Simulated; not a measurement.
```yaml
crystal:
  lattice:
    - [11.24660, -0.00358, -0.00069]
    - [-0.00358, 11.24609, -0.00087]
    - [-0.00069, -0.00087, 11.24431]
  atoms:
    - { symbol: Ga, position: [0.49333, 0.99873, 0.00003] }
    - { symbol: Ga, position: [0.75263, 0.25500, 0.99687] }
    - { symbol: Ga, position: [0.74940, 0.99936, 0.25000] }
    - { symbol: Ga, position: [0.99623, 0.00323, 0.99537] }
    - { symbol: Ga, position: [0.25345, 0.24677, 0.99505] }
    - { symbol: Ga, position: [0.50785, 0.49897, 0.99882] }
    - { symbol: Ga, position: [0.75028, 0.74360, 0.99839] }
    - { symbol: Ga, position: [0.25291, 0.99518, 0.25385] }
    - { symbol: Ga, position: [0.49701, 0.24669, 0.25437] }
    - { symbol: Ga, position: [0.75344, 0.50294, 0.24716] }
    - { symbol: Ga, position: [0.49765, 0.00255, 0.50393] }
    - { symbol: Ga, position: [0.74970, 0.25090, 0.50749] }
    - { symbol: Ga, position: [0.74945, 0.00598, 0.75011] }
    - { symbol: Ga, position: [0.99696, 0.50386, 0.00305] }
    - { symbol: Ga, position: [0.24917, 0.75019, 0.00711] }
    - { symbol: Ga, position: [0.99607, 0.25483, 0.24579] }
    - { symbol: Ga, position: [0.24642, 0.50353, 0.24665] }
    - { symbol: Ga, position: [0.50056, 0.74986, 0.24285] }
    - { symbol: Ga, position: [0.00416, 0.99544, 0.49616] }
    - { symbol: Ga, position: [0.25289, 0.24712, 0.49629] }
    - { symbol: Ga, position: [0.50369, 0.50367, 0.50299] }
    - { symbol: Ga, position: [0.74986, 0.74320, 0.49952] }
    - { symbol: Ga, position: [0.25700, 0.99924, 0.75026] }
    - { symbol: Ga, position: [0.50417, 0.24775, 0.75475] }
    - { symbol: Ga, position: [0.74966, 0.49971, 0.75071] }
    - { symbol: Ga, position: [0.00373, 0.74700, 0.25447] }
    - { symbol: Ga, position: [0.99593, 0.50238, 0.50351] }
    - { symbol: Ga, position: [0.24677, 0.75376, 0.50360] }
    - { symbol: Ga, position: [0.99351, 0.25124, 0.74911] }
    - { symbol: Ga, position: [0.24592, 0.50311, 0.74651] }
    - { symbol: Ga, position: [0.50065, 0.75062, 0.74253] }
    - { symbol: Ga, position: [0.99925, 0.74334, 0.75136] }
    - { symbol: As, position: [0.62413, 0.12604, 0.12289] }
    - { symbol: P, position: [0.87384, 0.37844, 0.12287] }
    - { symbol: As, position: [0.87505, 0.12621, 0.37621] }
    - { symbol: As, position: [0.12592, 0.12402, 0.12509] }
    - { symbol: As, position: [0.37608, 0.37507, 0.12398] }
    - { symbol: P, position: [0.62715, 0.62394, 0.12377] }
    - { symbol: As, position: [0.87616, 0.87209, 0.12481] }
    - { symbol: P, position: [0.37505, 0.12162, 0.37624] }
    - { symbol: As, position: [0.62700, 0.37594, 0.37580] }
    - { symbol: P, position: [0.87589, 0.62397, 0.37509] }
    - { symbol: P, position: [0.62401, 0.12612, 0.62710] }
    - { symbol: P, position: [0.87285, 0.37730, 0.62697] }
    - { symbol: P, position: [0.87273, 0.12834, 0.87386] }
    - { symbol: P, position: [0.12282, 0.62610, 0.12600] }
    - { symbol: P, position: [0.37409, 0.87461, 0.12602] }
    - { symbol: As, position: [0.12310, 0.37691, 0.37527] }
    - { symbol: As, position: [0.37428, 0.62772, 0.37511] }
    - { symbol: As, position: [0.62317, 0.87365, 0.37619] }
    - { symbol: As, position: [0.12574, 0.12407, 0.62546] }
    - { symbol: As, position: [0.37687, 0.37413, 0.62615] }
    - { symbol: P, position: [0.62718, 0.62413, 0.62620] }
    - { symbol: As, position: [0.87477, 0.87328, 0.62520] }
    - { symbol: P, position: [0.37733, 0.12385, 0.87390] }
    - { symbol: P, position: [0.62793, 0.37527, 0.87393] }
    - { symbol: P, position: [0.87400, 0.62208, 0.87488] }
    - { symbol: P, position: [0.12701, 0.87265, 0.37512] }
    - { symbol: P, position: [0.12267, 0.62606, 0.62401] }
    - { symbol: P, position: [0.37520, 0.87565, 0.62409] }
    - { symbol: As, position: [0.12227, 0.37611, 0.87510] }
    - { symbol: As, position: [0.37597, 0.62602, 0.87502] }
    - { symbol: As, position: [0.62425, 0.87481, 0.87414] }
    - { symbol: As, position: [0.12581, 0.87402, 0.87485] }
```

The mixing enthalpy is taken against the end members in the zinc blende type, relaxed in the same cell and mesh.

Computed with PBE (plane waves to 420 eV, PAW). No spin–orbit coupling; PBE gaps are too small against experiment. Its k-point mesh 2×2×2 shifted by 0.5, 0.5, 0.5, Fermi–Dirac width 0.01 eV.

Problem. Give the composition and order of this alloy cell, and its volume, bond lengths, mixing enthalpy and gap.

Solution. A 64-atom cell of Ga(P,As) started in the zinc blende structure, site fractions P 0.500, As 0.500, short-range order -0.06 among the nearest mixed sites of the first mixed sublattice (0 is random, a negative value favours unlike neighbours), space group P1 at the end.
The volume per atom comes out as 22.22 Å³, the As–Ga bonds (within 1.22 times the sum of covalent radii) is 2.472 Å on average, from 2.455 to 2.498 (64) and the Ga–P bonds (within 1.22 times the sum of covalent radii) is 2.399 Å on average, from 2.381 to 2.422 (64). The mixing enthalpy per site of the mixed sublattice is 13 meV. The departure of the mean lattice parameter from Vegard's line is under 0.15 %, inside the noise of the relaxations and the PBE gap over the mesh and listed points off it is 0.82 eV.
